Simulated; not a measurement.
Take CsSnBr$_{3}$ in the cubic perovskite structure (space group Pm-3m, No. 221; a = 5.8962 Å) as the base. Axes: x, y, z lie along the cube axes.

One thing is altered: strain tensor (xx, yy, zz, yz, xz, xy) = (−0.57, +0.41, −0.39, −2.08, −0.83, +0.48) %; the atoms relax in the strained cell.

Levels (PAW, earlier PAW set): PBE (420 eV, spin-orbit coupling left out); HSE06 (420 eV, no SOC); PBE+SOC (420 eV, spin-orbit coupling included).

At the geometry relaxed with PBE, these levels gave the following band gaps, in shuffled order: (a) 0.55 eV, (b) 0.99 eV, (c) 0.26 eV.

### Question
Match each gap to its level.

### Answer
(a) PBE; (b) HSE06; (c) PBE+SOC.

Single points use the geometry relaxed with PBE. HSE06 gaps are upper bounds (no full band path). Differences between runs with and without spin-orbit coupling are approximate. No phonon test of stability was made. Many cubic perovskites are stable only at high temperature; tilts and polar distortions were not tested. The zero or small gap of CsSnBr3 under strain tensor (xx, yy, zz, yz, xz, xy) = (−0.57, +0.41, −0.39, −2.08, −0.83, +0.48) % can change with the level of theory.
